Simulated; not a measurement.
Starting geometry of a relaxation of a model of amorphous Si24O47F2, as a machine-learned potential (CHGNet) left it. It is a model cell: composition and starting density were chosen by hand, and all elements were melted together.

```yaml
crystal:
  lattice:
    - [10.32905, 0.00000, 0.00000]
    - [0.00000, 10.32905, 0.00000]
    - [0.00000, 0.00000, 10.32905]
  atoms:
    - { symbol: Si, position: [0.79266, 0.31021, 0.74253] }
    - { symbol: Si, position: [0.53508, 0.65763, 0.69961] }
    - { symbol: Si, position: [0.52132, 0.15857, 0.40319] }
    - { symbol: Si, position: [0.46922, 0.96682, 0.94236] }
    - { symbol: Si, position: [0.15972, 0.79834, 0.38307] }
    - { symbol: Si, position: [0.50709, 0.35241, 0.63765] }
    - { symbol: Si, position: [0.91325, 0.15003, 0.08891] }
    - { symbol: Si, position: [0.44977, 0.68166, 0.99846] }
    - { symbol: Si, position: [0.91510, 0.03765, 0.66978] }
    - { symbol: Si, position: [0.14441, 0.57014, 0.38885] }
    - { symbol: Si, position: [0.36362, 0.16861, 0.14042] }
    - { symbol: Si, position: [0.94645, 0.54068, 0.60318] }
    - { symbol: Si, position: [0.14554, 0.05348, 0.51749] }
    - { symbol: Si, position: [0.13227, 0.04464, 0.24280] }
    - { symbol: Si, position: [0.53864, 0.85325, 0.47250] }
    - { symbol: Si, position: [0.33566, 0.13979, 0.74736] }
    - { symbol: Si, position: [0.74243, 0.66506, 0.10703] }
    - { symbol: Si, position: [0.10402, 0.06494, 0.89316] }
    - { symbol: Si, position: [0.76351, 0.91454, 0.97986] }
    - { symbol: Si, position: [0.59882, 0.39228, 0.28229] }
    - { symbol: Si, position: [0.73178, 0.62413, 0.39676] }
    - { symbol: Si, position: [0.82945, 0.77053, 0.72845] }
    - { symbol: Si, position: [0.77914, 0.39915, 0.04068] }
    - { symbol: Si, position: [0.32993, 0.46086, 0.17873] }
    - { symbol: O, position: [0.46648, 0.65266, 0.84254] }
    - { symbol: O, position: [0.87332, 0.29949, 0.12159] }
    - { symbol: O, position: [0.83632, 0.90237, 0.63491] }
    - { symbol: O, position: [0.14838, 0.89433, 0.50836] }
    - { symbol: O, position: [0.58809, 0.66145, 0.07199] }
    - { symbol: O, position: [0.61960, 0.92803, 0.92023] }
    - { symbol: O, position: [0.84753, 0.83641, 0.87083] }
    - { symbol: O, position: [0.78598, 0.62954, 0.25177] }
    - { symbol: O, position: [0.26081, 0.10206, 0.61296] }
    - { symbol: O, position: [0.34931, 0.58128, 0.07392] }
    - { symbol: O, position: [0.16949, 0.11890, 0.37689] }
    - { symbol: O, position: [0.65828, 0.32642, 0.66564] }
    - { symbol: O, position: [0.45800, 0.09180, 0.03940] }
    - { symbol: O, position: [0.84237, 0.59374, 0.49989] }
    - { symbol: O, position: [0.94901, 0.66559, 0.70507] }
    - { symbol: O, position: [0.03095, 0.00104, 0.77032] }
    - { symbol: O, position: [0.69184, 0.68881, 0.71760] }
    - { symbol: O, position: [0.41637, 0.13872, 0.28693] }
    - { symbol: O, position: [0.40249, 0.83461, 0.00374] }
    - { symbol: O, position: [0.17042, 0.89169, 0.25670] }
    - { symbol: O, position: [0.04492, 0.69066, 0.34564] }
    - { symbol: O, position: [0.56047, 0.01473, 0.46886] }
    - { symbol: O, position: [0.78136, 0.81716, 0.10136] }
    - { symbol: O, position: [0.22346, 0.15773, 0.85539] }
    - { symbol: O, position: [0.46965, 0.26719, 0.50778] }
    - { symbol: O, position: [0.33590, 0.32089, 0.10288] }
    - { symbol: O, position: [0.63537, 0.24298, 0.32891] }
    - { symbol: O, position: [0.07971, 0.50373, 0.51999] }
    - { symbol: O, position: [0.98025, 0.07469, 0.21040] }
    - { symbol: O, position: [0.90135, 0.40887, 0.68036] }
    - { symbol: O, position: [0.81914, 0.55301, 0.02189] }
    - { symbol: O, position: [0.82966, 0.15704, 0.72704] }
    - { symbol: O, position: [0.44928, 0.44470, 0.28022] }
    - { symbol: O, position: [0.41299, 0.27863, 0.74343] }
    - { symbol: O, position: [0.76408, 0.34156, 0.89477] }
    - { symbol: O, position: [0.79758, 0.05889, 0.03254] }
    - { symbol: O, position: [0.65070, 0.48897, 0.39566] }
    - { symbol: O, position: [0.49555, 0.51340, 0.63746] }
    - { symbol: O, position: [0.66028, 0.76353, 0.42526] }
    - { symbol: O, position: [0.64862, 0.40229, 0.13171] }
    - { symbol: O, position: [0.42042, 0.01520, 0.79841] }
    - { symbol: O, position: [0.99537, 0.09495, 0.54713] }
    - { symbol: O, position: [0.48695, 0.78091, 0.60589] }
    - { symbol: O, position: [0.26062, 0.67793, 0.42266] }
    - { symbol: O, position: [0.01281, 0.16471, 0.96915] }
    - { symbol: O, position: [0.22105, 0.10422, 0.12935] }
    - { symbol: O, position: [0.19741, 0.47784, 0.26941] }
    - { symbol: F, position: [0.13863, 0.93450, 0.97134] }
    - { symbol: F, position: [0.43110, 0.83991, 0.36051] }
```

Computed with PBE, scalar-relativistic without spin-orbit coupling (plane waves to 420 eV, PAW). Sampling: the zone centre alone; Fermi-Dirac width 0.02 eV; no spin polarisation. The cell may change its shape at fixed volume.

Cut-offs for bonds: Si-Si 2.60 Å, Si-O 1.90 Å, Si-F 2.02 Å, O-O 1.58 Å, O-F 1.48 Å, F-F 1.37 Å. Two cations that share two anions don't count as bonded, nor two that share one unless they lie closer than Si-Si 2.38 Å.

Task: What does the relaxation do?

Result: The energy falls by 24 meV/atom in 10 steps, and the largest force component goes from 0.50 to 0.015 eV/Å. Self-consistency was reached. Stress components of up to 0.5 GPa stay. Mean coordination at one set of cut-offs (metal atoms count anions alone where O, N, F or Cl are present): Si 4.00 to 4.00, O 2.00 to 2.00, F 1.00 to 1.00.

Task: Which 6 atoms move most, and how (Å, apart from the cell's own change and a common shift)?

Result: 
| atom | dx | dy | dz |
|---|---|---|---|
| O25 | 0.30 | -0.09 | 0.16 |
| O36 | -0.10 | -0.33 | 0.04 |
| O68 | -0.13 | -0.15 | 0.29 |
| O54 | -0.19 | -0.26 | -0.13 |
| O52 | -0.12 | -0.28 | -0.03 |
| O30 | 0.04 | 0.27 | -0.12 |
